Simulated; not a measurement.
Base system: Ti in the hcp (Mg type) structure (space group P6_3/mmc, No. 194; a = 2.9391 Å, c = 4.6501 Å).

Computed with PBE, scalar-relativistic without spin-orbit coupling.

One change was made to it. Results:

The c/a ratio rises by 0.057 (1.582 → 1.639); the lattice parameter a shrinks by 0.370 Å, from 2.939 Å to 2.569 Å.

### Question
Which change produced these results?
A) P = 30 GPa
B) P = −2 GPa
C) P = 7 GPa
D) P = 75 GPa

### Answer
D, P = 75 GPa. For comparison, the lattice parameter a in the other runs: P = 30 GPa gives 2.751 Å; P = 7 GPa gives 2.883 Å; P = −2 GPa gives 2.958 Å.

Each relaxation kept the symmetry of its starting cell; stability was not tested. So far from ambient conditions the real material may have changed phase. No spin polarisation for Ti.
